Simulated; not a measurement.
**FeO, pressure series**

The parent structure is FeO in the rock salt structure (space group Fm-3m, No. 225; a = 4.2458 Å; ferromagnetic).

Cell and atoms are relaxed at each pressure.

All numbers come from PBEsol (plane waves to 420 eV, PAW, no spin-orbit coupling).

Notes on the quantities. enthalpy: H = E + PV relative to the base's energy.

```tsv
change	density	enthalpy
base	6.23 g/cm³	–
pressure −2 GPa	…	-0.12 eV/atom
pressure −1 GPa	…	-0.06 eV/atom
pressure 0.3 GPa	6.24 g/cm³	+0.02 eV/atom
pressure 0.7 GPa	…	+0.04 eV/atom
pressure 1.5 GPa	6.28 g/cm³	+0.09 eV/atom
pressure 3 GPa	…	+0.18 eV/atom
pressure 5 GPa	6.38 g/cm³	+0.30 eV/atom
pressure 7.5 GPa	6.45 g/cm³	+0.44 eV/atom
pressure 10 GPa	6.52 g/cm³	+0.58 eV/atom
```

Question: Fill in the withheld entries from the trend.

Answer: 
- pressure −2 GPa, density: 6.17 g/cm³
- pressure −1 GPa, density: 6.20 g/cm³
- pressure 0.7 GPa, density: 6.26 g/cm³
- pressure 3 GPa, density: 6.32 g/cm³

Load acts through the strain it causes; cell and atoms are relaxed under it. No phonon test of stability was made. Competing high-pressure phases were not computed. No Hubbard U is applied and the magnetic state is the run's own (FeO ferromagnetic); other magnetic orders, which need larger cells, were not tried and can change the gap. The base started in P-1 and relaxed to Fm-3m at this level. In its common phase, real FeO is an antiferromagnetic insulator at low temperature.

The program is an electronic-structure code.
